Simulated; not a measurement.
Step 8 of a relaxation of a melt-quenched model of amorphous Si20B10N30Hf. It is a model cell: composition and starting density were chosen by hand, and all elements were melted together.

```yaml
crystal:
  lattice:
    - [9.51391, -0.15496, 0.09312]
    - [-0.15496, 8.56900, -0.29582]
    - [0.09312, -0.29582, 9.21413]
  atoms:
    - { symbol: Si, position: [0.15070, 0.01595, 0.95273] }
    - { symbol: Si, position: [0.06552, 0.74178, 0.93221] }
    - { symbol: Si, position: [0.90140, 0.61271, 0.67220] }
    - { symbol: Si, position: [0.91306, 0.12535, 0.78215] }
    - { symbol: Si, position: [0.40452, 0.96942, 0.75444] }
    - { symbol: Si, position: [0.16963, 0.48599, 0.17337] }
    - { symbol: Si, position: [0.88462, 0.62560, 0.09287] }
    - { symbol: Si, position: [0.63595, 0.01505, 0.52757] }
    - { symbol: Si, position: [0.82425, 0.28427, 0.10878] }
    - { symbol: Si, position: [0.48156, 0.39577, 0.75103] }
    - { symbol: Si, position: [0.02650, 0.36903, 0.48630] }
    - { symbol: Si, position: [0.41987, 0.80538, 0.10674] }
    - { symbol: Si, position: [0.34901, 0.86284, 0.46277] }
    - { symbol: Si, position: [0.77156, 0.88892, 0.22208] }
    - { symbol: Si, position: [0.04458, 0.21733, 0.17998] }
    - { symbol: Si, position: [0.76703, 0.55061, 0.38796] }
    - { symbol: Si, position: [0.53791, 0.73786, 0.81172] }
    - { symbol: Si, position: [0.77556, 0.86402, 0.84666] }
    - { symbol: Si, position: [0.38608, 0.22691, 0.01540] }
    - { symbol: Si, position: [0.16404, 0.45632, 0.70285] }
    - { symbol: B, position: [0.89421, 0.94852, 0.62714] }
    - { symbol: B, position: [0.53058, 0.05777, 0.23581] }
    - { symbol: B, position: [0.28088, 0.04980, 0.22527] }
    - { symbol: B, position: [0.62566, 0.54242, 0.66685] }
    - { symbol: B, position: [0.25132, 0.54553, 0.39362] }
    - { symbol: B, position: [0.35391, 0.51728, 0.94855] }
    - { symbol: B, position: [0.78381, 0.41094, 0.86108] }
    - { symbol: B, position: [0.67158, 0.25185, 0.33938] }
    - { symbol: B, position: [0.62186, 0.19361, 0.80558] }
    - { symbol: B, position: [0.51341, 0.68224, 0.46767] }
    - { symbol: N, position: [0.16238, 0.07694, 0.13490] }
    - { symbol: N, position: [0.81299, 0.03359, 0.53258] }
    - { symbol: N, position: [0.45153, 0.64992, 0.97149] }
    - { symbol: N, position: [0.75768, 0.51673, 0.74995] }
    - { symbol: N, position: [0.58230, 0.91132, 0.16889] }
    - { symbol: N, position: [0.62345, 0.57581, 0.50592] }
    - { symbol: N, position: [0.53497, 0.85217, 0.48184] }
    - { symbol: N, position: [0.52688, 0.29322, 0.90397] }
    - { symbol: N, position: [0.79365, 0.67988, 0.25232] }
    - { symbol: N, position: [0.25516, 0.97136, 0.35600] }
    - { symbol: N, position: [0.02379, 0.13845, 0.92052] }
    - { symbol: N, position: [0.59061, 0.12941, 0.37858] }
    - { symbol: N, position: [0.31926, 0.07751, 0.89354] }
    - { symbol: N, position: [0.05631, 0.60452, 0.77400] }
    - { symbol: N, position: [0.82713, 0.44972, 0.00884] }
    - { symbol: N, position: [0.74815, 0.36781, 0.28489] }
    - { symbol: N, position: [0.87977, 0.77930, 0.98024] }
    - { symbol: N, position: [0.05327, 0.28251, 0.65581] }
    - { symbol: N, position: [0.19056, 0.47183, 0.51233] }
    - { symbol: N, position: [0.41336, 0.13686, 0.17938] }
    - { symbol: N, position: [0.07274, 0.62814, 0.09096] }
    - { symbol: N, position: [0.27781, 0.93928, 0.62432] }
    - { symbol: N, position: [0.55686, 0.08491, 0.69518] }
    - { symbol: N, position: [0.30675, 0.41144, 0.06094] }
    - { symbol: N, position: [0.04063, 0.21502, 0.36588] }
    - { symbol: N, position: [0.36904, 0.65896, 0.41678] }
    - { symbol: N, position: [0.84285, 0.79477, 0.67681] }
    - { symbol: N, position: [0.31689, 0.46502, 0.79532] }
    - { symbol: N, position: [0.76717, 0.24165, 0.81944] }
    - { symbol: N, position: [0.91164, 0.52160, 0.49417] }
    - { symbol: Hf, position: [0.11261, 0.06600, 0.53216] }
```

Level of theory: PBE, scalar-relativistic without spin-orbit coupling (plane waves to 420 eV, PAW). Sampling: the zone centre alone; Fermi-Dirac width 0.02 eV; no spin polarisation.

Give the forces on the atoms.


```tsv
atom	Fx	Fy	Fz
Si1	0.15	0.00	0.04
Si2	-0.09	-0.09	0.10
Si3	-0.18	-0.11	0.04
Si4	0.16	0.36	0.53
Si5	0.25	-0.01	-0.02
Si6	0.18	-0.01	0.26
Si7	0.09	0.10	0.15
Si8	0.43	0.24	0.12
Si9	-0.05	-0.09	0.02
Si10	-0.26	-0.27	0.16
Si11	0.25	0.17	-0.28
Si12	0.50	-0.37	-0.05
Si13	0.05	0.03	-0.21
Si14	-0.12	0.09	0.12
Si15	0.24	0.10	0.28
Si16	-0.17	0.11	0.19
Si17	-0.40	0.06	-0.03
Si18	0.22	-0.08	0.12
Si19	0.18	0.20	-0.02
Si20	0.24	0.16	0.03
B21	-1.15	-0.22	-0.21
B22	0.21	-0.13	-0.09
B23	-0.05	0.08	0.17
B24	0.22	0.09	-0.05
B25	0.43	0.11	0.39
B26	0.05	-0.04	0.16
B27	-0.18	-0.06	0.02
B28	-0.21	-0.29	0.49
B29	0.07	-0.01	-0.03
B30	0.37	0.17	0.03
N31	-0.14	-0.16	-0.18
N32	0.52	-0.25	-0.22
N33	0.06	0.65	0.18
N34	0.29	0.06	-0.12
N35	-0.28	-0.06	0.10
N36	0.17	-0.02	-0.18
N37	-0.38	-0.18	0.15
N38	-0.15	0.05	-0.18
N39	0.00	-0.06	-0.18
N40	0.07	0.48	0.18
N41	-0.18	0.15	-0.07
N42	0.02	0.19	-0.34
N43	-0.18	-0.32	0.06
N44	-0.08	-0.05	-0.07
N45	-0.10	-0.13	-0.12
N46	-0.03	0.01	-0.19
N47	0.00	-0.08	-0.18
N48	0.22	-0.11	0.00
N49	-0.41	0.07	-0.22
N50	-0.29	-0.23	-0.06
N51	-0.09	-0.11	-0.19
N52	-0.16	-0.05	0.19
N53	-0.12	0.00	0.06
N54	0.07	0.13	-0.30
N55	-0.17	-0.30	0.15
N56	-0.32	-0.04	-0.20
N57	0.56	0.20	-0.30
N58	-0.08	-0.01	-0.10
N59	0.01	-0.16	-0.04
N60	-0.09	-0.11	0.06
Hf61	-0.18	0.14	-0.13
```
(forces in eV/Å)
